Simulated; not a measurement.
A periodic model of amorphous Si51N68H2 on wurtzite GaN (0001): the first 96 atoms (Ga48N48) started as the crystal, and the film has two interfaces. The film was packed at random, melted and quenched on the CHGNet potential while the crystal's atoms were held, annealed with the faces free, and all was then relaxed with DFT. N atoms were pushed apart under 1.9 Å during the dynamics, to hinder bonds among them. The hot cell started wider than the set density and was brought back towards it in steps. It is the lowest in DFT energy of 8 quenches. It is a model cell: composition and starting density were chosen by hand. No dispersion term was used. The lateral cell is the crystal's; c was relaxed. The relaxation (PBE, scalar-relativistic without spin-orbit coupling (plane waves to 420 eV, PAW)) ran on the zone centre alone; on a 3×2×1 Γ-centred mesh force components of up to 0.16 eV/Å and stress components of up to 2.6 GPa stay. A PBE run seeded with moments lost them. The crystal's two faces differ, so a field can run across the layers. It is one small, fast-quenched sample.

```yaml
crystal:
  lattice:
    - [9.65543, 0.00000, 0.00000]
    - [0.00000, 11.14913, 0.00000]
    - [0.00000, 0.00000, 23.75667]
  atoms:
    - { symbol: Ga, position: [0.97925, 0.16298, 0.04197] }
    - { symbol: Ga, position: [0.15427, 0.40501, 0.03771] }
    - { symbol: Ga, position: [0.00405, 0.65570, 0.03604] }
    - { symbol: Ga, position: [0.16226, 0.91167, 0.05081] }
    - { symbol: Ga, position: [0.31739, 0.16432, 0.04497] }
    - { symbol: Ga, position: [0.48874, 0.41330, 0.03733] }
    - { symbol: Ga, position: [0.34575, 0.66418, 0.03493] }
    - { symbol: Ga, position: [0.50234, 0.90674, 0.04657] }
    - { symbol: Ga, position: [0.66346, 0.15385, 0.04325] }
    - { symbol: Ga, position: [0.83006, 0.40986, 0.03480] }
    - { symbol: Ga, position: [0.66601, 0.65693, 0.03503] }
    - { symbol: Ga, position: [0.83018, 0.91443, 0.04075] }
    - { symbol: Ga, position: [0.15775, 0.08175, 0.15367] }
    - { symbol: Ga, position: [0.99259, 0.33164, 0.14724] }
    - { symbol: Ga, position: [0.16612, 0.57579, 0.14968] }
    - { symbol: Ga, position: [0.99402, 0.82329, 0.15134] }
    - { symbol: Ga, position: [0.49632, 0.07983, 0.15355] }
    - { symbol: Ga, position: [0.32689, 0.32981, 0.15226] }
    - { symbol: Ga, position: [0.50010, 0.57459, 0.14616] }
    - { symbol: Ga, position: [0.33372, 0.82480, 0.14130] }
    - { symbol: Ga, position: [0.82863, 0.07751, 0.14924] }
    - { symbol: Ga, position: [0.66184, 0.32949, 0.15031] }
    - { symbol: Ga, position: [0.82958, 0.57917, 0.14896] }
    - { symbol: Ga, position: [0.66604, 0.82513, 0.15325] }
    - { symbol: Ga, position: [0.99802, 0.17069, 0.25842] }
    - { symbol: Ga, position: [0.16295, 0.41871, 0.26236] }
    - { symbol: Ga, position: [0.99592, 0.66157, 0.26090] }
    - { symbol: Ga, position: [0.16685, 0.91261, 0.25543] }
    - { symbol: Ga, position: [0.33061, 0.16726, 0.26276] }
    - { symbol: Ga, position: [0.49794, 0.41145, 0.26080] }
    - { symbol: Ga, position: [0.33680, 0.66350, 0.25713] }
    - { symbol: Ga, position: [0.49314, 0.91251, 0.26231] }
    - { symbol: Ga, position: [0.66493, 0.16389, 0.26012] }
    - { symbol: Ga, position: [0.82880, 0.41563, 0.26146] }
    - { symbol: Ga, position: [0.66209, 0.66101, 0.26256] }
    - { symbol: Ga, position: [0.82785, 0.91538, 0.25595] }
    - { symbol: Ga, position: [0.16394, 0.08003, 0.36611] }
    - { symbol: Ga, position: [0.99949, 0.34236, 0.37213] }
    - { symbol: Ga, position: [0.17408, 0.60403, 0.37206] }
    - { symbol: Ga, position: [0.99042, 0.84041, 0.35816] }
    - { symbol: Ga, position: [0.50259, 0.08363, 0.37154] }
    - { symbol: Ga, position: [0.32529, 0.33792, 0.37389] }
    - { symbol: Ga, position: [0.49968, 0.56603, 0.37473] }
    - { symbol: Ga, position: [0.32034, 0.82722, 0.37201] }
    - { symbol: Ga, position: [0.84150, 0.08644, 0.36499] }
    - { symbol: Ga, position: [0.66687, 0.32252, 0.37390] }
    - { symbol: Ga, position: [0.82550, 0.58436, 0.37429] }
    - { symbol: Ga, position: [0.66841, 0.83501, 0.36966] }
    - { symbol: N, position: [0.15126, 0.07548, 0.02115] }
    - { symbol: N, position: [0.98988, 0.32412, 0.02000] }
    - { symbol: N, position: [0.17645, 0.56668, 0.01241] }
    - { symbol: N, position: [0.00045, 0.83430, 0.01415] }
    - { symbol: N, position: [0.48539, 0.07477, 0.02077] }
    - { symbol: N, position: [0.32529, 0.32352, 0.00094] }
    - { symbol: N, position: [0.50627, 0.57264, 0.02065] }
    - { symbol: N, position: [0.33158, 0.83154, 0.04975] }
    - { symbol: N, position: [0.82125, 0.07455, 0.01880] }
    - { symbol: N, position: [0.65324, 0.31567, 0.00524] }
    - { symbol: N, position: [0.83141, 0.57445, 0.00277] }
    - { symbol: N, position: [0.66432, 0.83131, 0.00334] }
    - { symbol: N, position: [0.99366, 0.16305, 0.12671] }
    - { symbol: N, position: [0.16373, 0.40945, 0.12239] }
    - { symbol: N, position: [0.99849, 0.65845, 0.12037] }
    - { symbol: N, position: [0.15488, 0.91490, 0.13236] }
    - { symbol: N, position: [0.32676, 0.16249, 0.12606] }
    - { symbol: N, position: [0.49350, 0.40356, 0.12150] }
    - { symbol: N, position: [0.33156, 0.65247, 0.12709] }
    - { symbol: N, position: [0.51049, 0.91635, 0.12862] }
    - { symbol: N, position: [0.66005, 0.16361, 0.12532] }
    - { symbol: N, position: [0.82248, 0.41499, 0.12028] }
    - { symbol: N, position: [0.66805, 0.66436, 0.12069] }
    - { symbol: N, position: [0.82990, 0.90746, 0.12460] }
    - { symbol: N, position: [0.16470, 0.08363, 0.23622] }
    - { symbol: N, position: [0.99630, 0.33733, 0.23328] }
    - { symbol: N, position: [0.16278, 0.58225, 0.23503] }
    - { symbol: N, position: [0.99531, 0.82663, 0.23486] }
    - { symbol: N, position: [0.49552, 0.08110, 0.23687] }
    - { symbol: N, position: [0.32730, 0.33242, 0.23545] }
    - { symbol: N, position: [0.50236, 0.57595, 0.23227] }
    - { symbol: N, position: [0.33320, 0.83000, 0.23207] }
    - { symbol: N, position: [0.83147, 0.08260, 0.23260] }
    - { symbol: N, position: [0.66529, 0.33016, 0.23379] }
    - { symbol: N, position: [0.82994, 0.58111, 0.23424] }
    - { symbol: N, position: [0.66060, 0.82742, 0.23648] }
    - { symbol: N, position: [0.00593, 0.17899, 0.34203] }
    - { symbol: N, position: [0.16498, 0.43038, 0.34946] }
    - { symbol: N, position: [0.99364, 0.66814, 0.35021] }
    - { symbol: N, position: [0.16195, 0.91489, 0.33967] }
    - { symbol: N, position: [0.33188, 0.16877, 0.34646] }
    - { symbol: N, position: [0.49895, 0.40205, 0.34287] }
    - { symbol: N, position: [0.34453, 0.66263, 0.34179] }
    - { symbol: N, position: [0.49226, 0.91418, 0.35071] }
    - { symbol: N, position: [0.66920, 0.16096, 0.34286] }
    - { symbol: N, position: [0.82839, 0.41898, 0.34741] }
    - { symbol: N, position: [0.66103, 0.66307, 0.34842] }
    - { symbol: N, position: [0.82651, 0.92001, 0.33659] }
    - { symbol: Si, position: [0.24771, 0.41283, 0.75638] }
    - { symbol: Si, position: [0.40491, 0.22640, 0.68943] }
    - { symbol: Si, position: [0.48602, 0.02375, 0.75694] }
    - { symbol: Si, position: [0.30930, 0.82143, 0.76844] }
    - { symbol: Si, position: [0.14903, 0.61217, 0.69354] }
    - { symbol: Si, position: [0.83377, 0.58922, 0.66573] }
    - { symbol: Si, position: [0.16827, 0.58023, 0.56293] }
    - { symbol: Si, position: [0.45469, 0.92507, 0.66385] }
    - { symbol: Si, position: [0.09029, 0.05331, 0.77692] }
    - { symbol: Si, position: [0.07935, 0.45233, 0.85871] }
    - { symbol: Si, position: [0.62192, 0.29392, 0.93556] }
    - { symbol: Si, position: [0.50129, 0.31380, 0.60306] }
    - { symbol: Si, position: [0.17704, 0.36223, 0.63184] }
    - { symbol: Si, position: [0.19811, 0.61376, 0.94090] }
    - { symbol: Si, position: [0.90875, 0.99783, 0.88057] }
    - { symbol: Si, position: [0.49967, 0.40404, 0.82911] }
    - { symbol: Si, position: [0.80644, 0.16889, 0.78951] }
    - { symbol: Si, position: [0.04532, 0.06685, 0.48133] }
    - { symbol: Si, position: [0.34028, 0.82305, 0.90517] }
    - { symbol: Si, position: [0.48068, 0.53479, 0.51335] }
    - { symbol: Si, position: [0.87639, 0.64993, 0.54143] }
    - { symbol: Si, position: [0.15994, 0.05009, 0.94897] }
    - { symbol: Si, position: [0.89012, 0.77685, 0.70707] }
    - { symbol: Si, position: [0.11633, 0.80977, 0.50402] }
    - { symbol: Si, position: [0.02990, 0.21877, 0.87308] }
    - { symbol: Si, position: [0.66508, 0.83593, 0.92809] }
    - { symbol: Si, position: [0.65235, 0.79848, 0.61726] }
    - { symbol: Si, position: [0.63007, 0.17533, 0.49511] }
    - { symbol: Si, position: [0.73691, 0.44671, 0.59702] }
    - { symbol: Si, position: [0.77439, 0.39291, 0.84826] }
    - { symbol: Si, position: [0.86258, 0.60240, 0.92879] }
    - { symbol: Si, position: [0.34503, 0.72273, 0.49368] }
    - { symbol: Si, position: [0.89775, 0.73272, 0.83982] }
    - { symbol: Si, position: [0.82755, 0.94829, 0.48134] }
    - { symbol: Si, position: [0.68865, 0.07430, 0.59081] }
    - { symbol: Si, position: [0.45879, 0.06726, 0.95044] }
    - { symbol: Si, position: [0.57398, 0.04650, 0.85971] }
    - { symbol: Si, position: [0.30100, 0.78465, 0.60996] }
    - { symbol: Si, position: [0.81183, 0.40388, 0.48512] }
    - { symbol: Si, position: [0.31717, 0.20047, 0.81715] }
    - { symbol: Si, position: [0.28541, 0.28936, 0.92758] }
    - { symbol: Si, position: [0.12432, 0.94522, 0.68868] }
    - { symbol: Si, position: [0.32554, 0.16325, 0.46014] }
    - { symbol: Si, position: [0.29278, 0.62066, 0.81667] }
    - { symbol: Si, position: [0.94102, 0.17648, 0.67652] }
    - { symbol: Si, position: [0.93331, 0.23872, 0.57798] }
    - { symbol: Si, position: [0.68327, 0.72260, 0.48743] }
    - { symbol: Si, position: [0.77289, 0.93611, 0.79707] }
    - { symbol: Si, position: [0.69323, 0.34430, 0.71509] }
    - { symbol: Si, position: [0.12571, 0.33368, 0.50363] }
    - { symbol: Si, position: [0.04651, 0.81951, 0.94191] }
    - { symbol: N, position: [0.57537, 0.19553, 0.56578] }
    - { symbol: N, position: [0.47444, 0.77868, 0.62482] }
    - { symbol: N, position: [0.84367, 0.13255, 0.61706] }
    - { symbol: N, position: [0.34176, 0.76863, 0.83688] }
    - { symbol: N, position: [0.31402, 0.58310, 0.52304] }
    - { symbol: N, position: [0.33030, 0.27987, 0.62598] }
    - { symbol: N, position: [0.27083, 0.91079, 0.65004] }
    - { symbol: N, position: [0.51628, 0.68950, 0.48867] }
    - { symbol: N, position: [0.65663, 0.37487, 0.78788] }
    - { symbol: N, position: [0.74828, 0.76122, 0.55261] }
    - { symbol: N, position: [0.49238, 0.13000, 0.45184] }
    - { symbol: N, position: [0.78942, 0.57520, 0.48011] }
    - { symbol: N, position: [0.72764, 0.95484, 0.87621] }
    - { symbol: N, position: [0.82232, 0.34775, 0.55288] }
    - { symbol: N, position: [0.11732, 0.32997, 0.90721] }
    - { symbol: N, position: [0.66075, 0.05982, 0.78674] }
    - { symbol: N, position: [0.55961, 0.45275, 0.57079] }
    - { symbol: N, position: [0.62460, 0.95535, 0.62937] }
    - { symbol: N, position: [0.23805, 0.68100, 0.74980] }
    - { symbol: N, position: [0.75127, 0.45274, 0.67107] }
    - { symbol: N, position: [0.33507, 0.27390, 0.75254] }
    - { symbol: N, position: [0.50242, 0.48347, 0.44667] }
    - { symbol: N, position: [0.42257, 0.07465, 0.82017] }
    - { symbol: N, position: [0.70726, 0.29626, 0.45441] }
    - { symbol: N, position: [0.19798, 0.90497, 0.93237] }
    - { symbol: N, position: [0.82220, 0.80063, 0.77801] }
    - { symbol: N, position: [0.99959, 0.92415, 0.51121] }
    - { symbol: N, position: [0.91456, 0.03917, 0.80580] }
    - { symbol: N, position: [0.27090, 0.30647, 0.46248] }
    - { symbol: N, position: [0.00359, 0.09703, 0.91799] }
    - { symbol: N, position: [0.30294, 0.13068, 0.92962] }
    - { symbol: N, position: [0.72313, 0.04662, 0.51885] }
    - { symbol: N, position: [0.85941, 0.55844, 0.59562] }
    - { symbol: N, position: [0.97892, 0.87677, 0.67269] }
    - { symbol: N, position: [0.14165, 0.42554, 0.56438] }
    - { symbol: N, position: [0.49127, 0.92463, 0.91393] }
    - { symbol: N, position: [0.55866, 0.29872, 0.67364] }
    - { symbol: N, position: [0.20234, 0.06038, 0.44781] }
    - { symbol: N, position: [0.43887, 0.07894, 0.69474] }
    - { symbol: N, position: [0.06729, 0.09306, 0.70799] }
    - { symbol: N, position: [0.99191, 0.39966, 0.45745] }
    - { symbol: N, position: [0.18227, 0.92947, 0.76157] }
    - { symbol: N, position: [0.20350, 0.46140, 0.68847] }
    - { symbol: N, position: [0.90744, 0.04845, 0.43585] }
    - { symbol: N, position: [0.33591, 0.70307, 0.94709] }
    - { symbol: N, position: [0.82360, 0.23288, 0.72618] }
    - { symbol: N, position: [0.20496, 0.55433, 0.87462] }
    - { symbol: N, position: [0.19695, 0.65961, 0.62537] }
    - { symbol: N, position: [0.38241, 0.30727, 0.86475] }
    - { symbol: N, position: [0.09879, 0.41233, 0.79235] }
    - { symbol: N, position: [0.62263, 0.40891, 0.88926] }
    - { symbol: N, position: [0.02624, 0.28218, 0.63712] }
    - { symbol: N, position: [0.14550, 0.15796, 0.82394] }
    - { symbol: N, position: [0.75005, 0.71172, 0.89989] }
    - { symbol: N, position: [0.22273, 0.75459, 0.43960] }
    - { symbol: N, position: [0.27255, 0.82453, 0.53943] }
    - { symbol: N, position: [0.46674, 0.87581, 0.73925] }
    - { symbol: N, position: [0.04581, 0.67176, 0.52499] }
    - { symbol: N, position: [0.02685, 0.66826, 0.93627] }
    - { symbol: N, position: [0.74503, 0.83222, 0.44479] }
    - { symbol: N, position: [0.04515, 0.19810, 0.52319] }
    - { symbol: N, position: [0.74505, 0.72461, 0.66989] }
    - { symbol: N, position: [0.89801, 0.48380, 0.87975] }
    - { symbol: N, position: [0.58661, 0.15074, 0.91525] }
    - { symbol: N, position: [0.39283, 0.50116, 0.79218] }
    - { symbol: N, position: [0.85721, 0.25230, 0.84799] }
    - { symbol: N, position: [0.97100, 0.63166, 0.70629] }
    - { symbol: N, position: [0.96735, 0.85847, 0.88031] }
    - { symbol: H, position: [0.01734, 0.48915, 0.45299] }
    - { symbol: H, position: [0.50913, 0.39312, 0.44333] }
```

Bonds are counted up to Ga-Ga 2.68 Å, Ga-N 2.48 Å, Ga-Si 2.56 Å, Ga-H 1.84 Å, N-N 1.70 Å, N-Si 2.16 Å, N-H 1.22 Å, Si-Si 2.60 Å, Si-H 1.70 Å, H-H 0.90 Å. Two cations that share two anions don't count as bonded, nor two that share one unless they lie closer than Ga-Ga 2.61 Å, Ga-Si 2.49 Å, Si-Si 2.38 Å. Bonds from atoms of the crystal to atoms of the film: 12 Ga-N, 8 N-Si.

At PBE the highest filled and lowest empty level of the cell lie 0.39 eV apart on a 3×2×1 Γ-centred mesh and 0.60 eV at the zone centre alone. Single points at the zone centre follow on the same geometry (r2SCAN at 500 eV). Shares are charges in the atoms' smoothed Voronoi cells, summed over 1 Å slices within the crystal's planes.

Problem. What gap do r2SCAN give at the zone centre, and where do the two edge levels lie?

Solution. 
| functional | gap at the zone centre (eV) | share of the highest filled level in the crystal's slices | share of the lowest empty level there |
|---|---|---|---|
| PBE | 0.60 | 0.09 | 0.75 |
| r2SCAN | 0.69 | 0.08 | 0.76 |
At r2SCAN the highest filled level lies in the film or at its faces and the lowest empty one in the crystal.
